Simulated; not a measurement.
# BeTe under a change: Ba on a Be site, symmetric start

The reference is a 24-atom supercell of BeTe in the zinc blende structure (space group F-43m, No. 216; a = 5.604 Å) at its relaxed geometry.

Modification: one Be atom is replaced by Ba, atoms relaxed at fixed cell.

The values are results of an electronic-structure code, PBEsol, PAW, cutoff 420 eV, no spin-orbit coupling, not measurements. k-mesh 4×3×4 (Γ-centred); smearing 0.01 eV (Fermi–Dirac).

The pressure goes from zero to 5.1 GPa and the gap of the supercell decreases by 0.78 eV, from 1.84 eV to 1.06 eV. The total moment of the cell amounts to 0.0 μB and the energy gained by relaxation is 10.37 eV. The largest displacement of a host atom from its site in the perfect cell amounts to 1.30 Å and the shift of the substituted atom off its lattice site comes out as 0.76 Å.

The cell is small, so the values are those of an ordered compound at a high defect concentration; dilute-limit values will differ. The defect started on the lattice site and kept the symmetry of the defect supercell (P3m1), which is lower than the site's tetrahedral symmetry and lets Ba move along the threefold axis; it may sit on a saddle. Spin-orbit coupling, missing from the scalar runs, can matter with Te. Seeded moments were not kept for Ba on a Be site. The defect cell is spin-polarised and ends with 0.0 μB.
